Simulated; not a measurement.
The parent structure is BP in the zinc blende structure (space group F-43m, No. 216; a = 4.548 Å). Axes: x, y, z lie along the cube axes.

All numbers come from PBE/PAW, spin-orbit coupling left out, earlier PAW set.

Perturbation: the cell is stretched by 5.50 % along x with no lateral relaxation; the atoms relax in the strained cell.

**Question.** Predict the stress tensor and what it implies for the stiffness.

**Answer.** Stress of the strained cell less that of the base (GPa, compression positive):
```
 -17.52    0.00    0.00
   0.00   -3.00    0.00
   0.00    0.00   -3.00
```

Then −Δσ_ii/ε with ε = 0.0550 gives secant stiffness values (nonlinear terms included at this strain): C11 ≈ 319 GPa, C12 ≈ 54 GPa and C13 ≈ 54 GPa.

As a check, the harmonic strain energy −½ V₀ Δσ:ε is 35 meV/atom; the computed energy rise is 36 meV/atom.

Whether these cells are dynamically stable was not tested.
